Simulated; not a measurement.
Take ZrN in the rock salt structure (space group Fm-3m, No. 225; a = 4.595 Å; relaxed with 0.1 eV smearing) as the base. Axes: x, y, z lie along the cube axes.

Method: DFT with PBE, PAW potentials and a 420 eV plane-wave cutoff, no spin-orbit coupling.

Now apply this change: uniaxial strain ε_zz = +5.96 %, all other strain components held at zero; the atoms relax in the strained cell.

Question: Predict the stress tensor and what it implies for the stiffness.

Answer: Stress of the strained cell less that of the base (GPa, compression positive):
```
   -5.7     0.0     0.0
    0.0    -5.7     0.0
    0.0     0.0   -22.1
```

Then −Δσ_ii/ε with ε = 0.0596 gives secant stiffness values (nonlinear terms included at this strain): C33 ≈ 370 GPa, C13 ≈ 95 GPa and C23 ≈ 95 GPa.

As a check, the harmonic strain energy −½ V₀ Δσ:ε is 50 meV/atom; the computed energy rise is 56 meV/atom.

Stability against distortions was not tested. The final runs are not spin-polarised.
